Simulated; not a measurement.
Consider interstitial H in bixbyite In2O3, charge state -1. Level of theory: PBE, PAW (plane waves to 420 eV).

Cell of 80 host sites held at the relaxed PBE lattice; one k-point at (0.250, 0.250, 0.250); Fermi-Dirac width 0.01 eV, spin-restricted; finite-size errors left in. Static, classical nuclei. The charge state is imposed; whether it is stable for some Fermi level was not computed. At both ends H is bonded to an O at 0.98 Å, so what moves is a proton of an OH group, with the two added electrons in the host's conduction band, and not a hydride ion. Sites that were not tried may lie lower. The start lies 0.62 eV above the lowest site run (PBE).

Barriers: single points on a 2×2×2 k-point mesh shifted by half a step at the bands' geometries.

The step: several atoms move together, H the farthest. Atoms about the jump, Cartesian Å from the middle of the jump, before and after:

```csv
atom,x0,y0,z0,x1,y1,z1
H1,-0.07,0.03,0.80,0.07,-0.03,-0.80
O2,0.04,-0.77,1.35,-0.31,-0.71,1.10
O3,-0.41,-0.25,-1.41,-0.49,0.08,-1.60
In4,0.92,-1.81,-0.38,0.92,-1.93,-0.20
In5,-1.95,0.64,-0.06,-1.94,0.62,0.13
O6,-0.73,1.94,1.17,-0.77,2.09,1.15
O7,2.43,-0.38,-1.11,2.26,-0.39,-1.09
O8,-0.74,-3.07,-1.11,-0.73,-3.01,-1.11
In9,0.59,0.97,2.80,0.49,0.86,2.56
In10,1.15,0.85,-2.52,1.24,0.94,-2.65
In11,-1.74,-1.70,-2.53,-1.78,-1.73,-2.53
O12,-3.25,-0.70,-1.22,-3.18,-0.71,-1.17
O13,-3.03,-0.27,1.59,-3.14,-0.30,1.66
In14,-1.75,-1.69,2.64,-1.72,-1.73,2.57
```

Where do these atoms stand at the saddle point, and how high is it?


| atom | x | y | z |
|---|---|---|---|
| H1 | -0.23 | -0.29 | -0.10 |
| O2 | -0.18 | -0.67 | 1.07 |
| O3 | -0.41 | -0.12 | -1.32 |
| In4 | 1.01 | -1.91 | -0.34 |
| In5 | -2.03 | 0.73 | 0.09 |
| O6 | -0.79 | 2.09 | 1.17 |
| O7 | 2.41 | -0.40 | -1.11 |
| O8 | -0.69 | -3.04 | -1.11 |
| In9 | 0.51 | 0.89 | 2.58 |
| In10 | 1.17 | 0.87 | -2.52 |
| In11 | -1.74 | -1.67 | -2.49 |
| O12 | -3.21 | -0.66 | -1.18 |
| O13 | -3.11 | -0.27 | 1.65 |
| In14 | -1.72 | -1.71 | 2.56 |
It lies 0.37 eV above the start and 0.37 eV above the end. The saddle point's order was not checked.
